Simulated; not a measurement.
Surface energy of the (31-43) surface of hcp Os in its 1x1 cell, outermost plane spacing 0.10 Å in the ideal cut, worked from total energies, which count from the potentials' own zero.

The numbers are results of PBE (plane waves to 420 eV, PAW), not measurements.

Model: 36-atom slab, 10.3 Å thick at the start (thin: gaps and levels are the slab's own), 8x4x1 mesh, Fermi-Dirac 0.1 eV, dipole correction, all atoms relaxed; start symmetry kept, larger cells not searched; no spin, no spin-orbit, no U.

```json
[
 {"quantity": "slab, Os36", "value": "-409821.2144 eV"},
 {"quantity": "bulk cell, Os2, on the slab's in-plane mesh", "value": "-22769.0945 eV"},
 {"quantity": "area of one face", "value": "47.450 Å²"}
]
```

**Question.** What surface energy follows, as the mean over the slab's two faces?

**Answer.** the slab holds N = 18 bulk cells, so E(slab) − N·E(bulk) = 22.486 eV. Divided by 2A = 94.90 Å² this is 237.0 meV/Å², and with 1 eV/Å² = 16.02 J/m², γ = 3.80 J/m².
